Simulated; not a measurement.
Level of theory: PBE (plane waves to 420 eV, PAW).

Host crystal: rock-salt TaC, a metal or without a clear band gap (PBE).

Plane-averaged electrostatic potential energy along the normal, in eV from the Fermi level, for Al on the 1x1 (100) surface of rock-salt TaC (cut with top plane C + Ta), one in a 2x2 cell, started at the site 'top C':

```
z (Å)  V (eV)
-----  ------
5.20     3.61
5.49     3.61
5.78     3.61
6.07     3.61
6.36     3.60
6.64     3.59
6.93     3.57
7.22     3.52
7.51     3.42
7.80     3.21
8.09     2.77
8.38     1.81
8.67    -0.30
8.96    -5.09
9.24   -13.59
9.53   -21.43
9.82   -21.94
10.11  -15.45
10.40   -8.45
10.69   -4.17
10.98   -3.99
11.27   -8.97
11.56  -17.82
11.84  -23.67
12.13  -20.74
12.42  -12.60
12.71   -6.44
13.00   -3.95
13.29   -6.11
13.58  -12.06
13.87  -20.27
14.16  -23.68
14.44  -18.25
14.73   -9.36
15.02   -4.02
15.31   -3.68
15.60   -7.76
15.89  -15.13
16.18  -22.11
16.47  -21.84
16.76  -14.03
17.04   -5.65
17.33   -0.93
17.62    0.81
17.91    1.42
18.20    1.84
18.49    2.12
18.78    2.42
19.07    3.04
19.36    3.75
19.64    4.14
19.93    4.34
20.22    4.45
20.51    4.50
20.80    4.52
21.09    4.54
21.38    4.54
21.67    4.54
21.96    4.55
22.24    4.55
22.53    4.55
22.82    4.55
```

Set-up: 33 atoms, 6.8 Å thick at the start under the adsorbate (thin: gaps and levels are the slab's own); mesh 5x5x1; 0.1 eV smearing; dipole correction on; 16 atoms held, the rest relaxed; start symmetry kept, larger cells not searched; no spin, no spin-orbit, no U, no dispersion correction. At the end it is bonded to C + 4 Ta. In PBE it is, or lies within 0.03 eV of, the lowest of the starts that converged.

Task: The surface cell has an area of 40.06 Å². What dipole along the normal does the step between the two vacuum levels imply?

Result: the top vacuum level lies 0.94 eV above the bottom one; p = −ε₀ A ΔV (ε₀ = 0.005526 e/(V·Å)) gives -0.21 e·Å a cell.
